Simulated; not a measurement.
**How the smallest direct gap on the k points sampled of Ga2AsP (R3m, No. 160, 4 atoms in the cell; start mp-1224789) moves with the method**

No measured value is used here.

Put these levels in order of the smallest direct gap on the k points sampled that they give for Ga2AsP (R3m, No. 160, 4 atoms in the cell; start mp-1224789), smallest first: HSE06, PBE0, dielectric-dependent PBEsol hybrid, r²SCAN0.

dielectric-dependent PBEsol hybrid (1.41 eV), HSE06 (1.88 eV), PBE0 (2.49 eV), r²SCAN0 (2.74 eV)

Computed values are for a static lattice. Spin–orbit coupling is included only where a level's name says +SOC; with heavier elements it mostly lowers gaps and can invert bands.  The dielectric-dependent PBEsol hybrid took an exact-exchange fraction of 0.083 (1/ε∞ as computed). Values are at the PBEsol cell. Cutoffs differ between the levels. The program's density-functional and Hartree–Fock values are scalar-relativistic unless marked +SOC, with PAW data made under PBE.

A start named mp-… is a Materials Project structure, which need not be a measured phase.
